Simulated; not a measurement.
Start from CdS in the zinc blende structure (space group F-43m, No. 216; a = 5.824 Å). Axes: x, y, z lie along the cube axes.

It is then changed as follows: uniaxial strain ε_yy = −2.10 %, all other strain components held at zero, atoms relaxed at fixed cell.

Levels (PAW): PBEsol (420 eV, no spin-orbit coupling); r2SCAN (500 eV, without spin-orbit coupling).

The geometry is relaxed with PBEsol.

- PBEsol electron mass: 0.12 mₑ (at Γ)
- PBEsol lowest conduction level above the VBM at special points: Γ 1.01 eV; N 2.87 eV; M 3.26 eV; X 3.34 eV
- PBEsol pressure: 1.35 GPa

Task: How does going to r2SCAN change the electron mass, lowest conduction level above the VBM at special points and pressure?

Result: The electron mass changes from 0.12 mₑ (at Γ) to 0.16 mₑ (at Γ); the lowest conduction level above the VBM at special points goes from Γ 1.01 eV; N 2.87 eV; M 3.26 eV; X 3.34 eV to Γ 1.61 eV; N 3.47 eV; M 3.71 eV; X 3.80 eV; the pressure rises by 1.912 GPa, from 1.35 GPa to 3.27 GPa.

Single points use the geometry relaxed with PBEsol. Their cutoffs differ, which shifts pressures a little. The levels and masses belong to the bands next to the band gap. Effective masses come from finite differences of ±0.01 Å⁻¹. No phonon test of stability was made. Labels are those of the standard path for the cell's own space group.
